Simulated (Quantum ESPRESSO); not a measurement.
Short convergence ladders for Nb (Im-3m, 1 atom in the cell)

```
CELL_PARAMETERS angstrom
      1.65825     1.65825     1.65825
     -1.65825     1.65825     1.65825
     -1.65825    -1.65825     1.65825
ATOMIC_POSITIONS crystal
  Nb 0.00000 0.00000 0.00000
```

Base method: PBE, SSSP 1.1.2 efficiency (PBE) pseudopotentials (plane waves; Quantum ESPRESSO).

Base settings: ecutwfc = 50 Ry; ecutrho = 400 Ry; occupations = smearing; smearing = fermi-dirac; degauss = 0.0073499 Ry; potentials = {Nb: Nb.pbe-spn-kjpaw_psl.0.3.0.UPF}; K_POINTS = automatic 8 8 8 0 0 0; conv_thr = 1e-10 Ry; mixing_beta = 0.7.

The count of work is k-points × plane waves × bands × iterations; it is no time. 

**The density cutoff**

The second cell is the first with its lattice scaled by 0.98.

The mesh stays at the base's, so the ladder's end is converged at best in this setting alone.

Only quantities that move along the ladder and can be compared are tabulated.

```tsv
ecutrho	free energy less the last step's (meV/atom)	energy of the compressed cell less the first (meV/atom)	pressure (GPa)
100 Ry	-31.78	35.16	4.19
150 Ry	-0.21	35.48	-0.70
200 Ry	0.08	35.41	-0.84
250 Ry	0.04	35.37	-0.82
300 Ry	-0.03	35.37	-0.82
400 Ry	-0.01	35.37	-0.82
500 Ry	-0.01	35.37	-0.82
600 Ry	0.00	35.37	-0.82
800 Ry	0.00	35.37	-0.82
```

Coarsest ecutrho that holds the free energy within 1 meV/atom of the last step, with all finer ones: 150 Ry; the step before is off by 32 meV/atom.

Coarsest ecutrho that holds the pressure within 0.05 GPa of the last step, with all finer ones: 200 Ry; the step before is off by 0.12 GPa.

The energy difference between the two cells stays within 1 meV/atom of the last step's from 100 Ry on, the total only from 150 Ry on: much of the error is common to both cells and cancels.

**The wavefunction cutoff, with the SSSP precision set**

Level: DFT, PBE, plane waves, SSSP 1.1.2 precision (PBE) pseudopotentials.

Moved along: ecutrho.

The second cell is the first with its lattice scaled by 0.98.

The mesh stays at the base's, so the ladder's end is converged at best in this setting alone.

Only quantities that move along the ladder and can be compared are tabulated.

```csv
ecutwfc,free energy less the last step's (meV/atom),energy of the compressed cell less the first (meV/atom),pressure (GPa),count of work / last
27 Ry,356.89,43.07,-17.48,0.18
33 Ry,77.07,32.66,-3.19,0.23
42 Ry,31.16,35.31,-0.99,0.32
51 Ry,13.85,35.41,-0.79,0.42
60 Ry,6.03,35.20,-0.57,0.53
72 Ry,2.40,35.15,-0.50,0.70
90 Ry,0.00,35.16,-0.45,1.0
```

Coarsest ecutwfc that holds the energy of the compressed cell less the first within 1 meV/atom of the last step, with all finer ones: 42 Ry, at 0.32 of the last step's count of work; the step before is off by 2.5 meV/atom.

State of the free energy at the end of the ladder: still drifting one way, by 6.0 meV/atom over the last two steps, so the last step is no safe reference.

Coarsest ecutwfc that holds the pressure within 0.5 GPa of the last step, with all finer ones: 51 Ry, at 0.42 of the last step's count of work; the step before is off by 0.54 GPa.

At the lowest cutoff the pressure lies 17.0 GPa under the last step's, the usual sign of Pulay stress in an incomplete plane-wave basis.

On the base run: the starting cell has typed, rounded lattice constants, without a prior relaxation at this level. Its lattice was rescaled by up to half a per cent. Spin polarisation is off.
